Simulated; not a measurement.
## A computed series for KMgF3: response to strain

Take KMgF3 in the cubic perovskite structure (space group Pm-3m, No. 221) as the base.

```
CELL_PARAMETERS angstrom
      3.99133     0.00000     0.00000
      0.00000     3.99133     0.00000
      0.00000     0.00000     3.99133
ATOMIC_POSITIONS crystal
  K  0.00000 0.00000 0.00000
  Mg 0.50000 0.50000 0.50000
  F  0.50000 0.00000 0.50000
  F  0.00000 0.50000 0.50000
  F  0.50000 0.50000 0.00000
```

Cartesian axes are those of the cell as printed.

Strains are applied to the cell and any free atomic positions relax.

Level of theory: PBEsol/PAW, no SOC.

```
change                       smallest direct gap  volume per atom  band gap
---------------------------  -------------------  ---------------  --------
base                                     7.44 eV         12.72 Å³   7.12 eV
tensor shear ε_xy = +0.33 %              7.43 eV         12.72 Å³   7.11 eV
tensor shear ε_xy = +0.67 %              7.41 eV         12.72 Å³   7.11 eV
tensor shear ε_xy = +1.67 %              7.36 eV         12.71 Å³   7.10 eV
tensor shear ε_xy = +2.00 %              7.34 eV         12.71 Å³   7.09 eV
tensor shear ε_xy = +1.00 %              7.40 eV         12.72 Å³   7.11 eV
tensor shear ε_xy = +1.33 %              7.38 eV         12.71 Å³   7.10 eV
```

Whether these cells are dynamically stable was not tested.
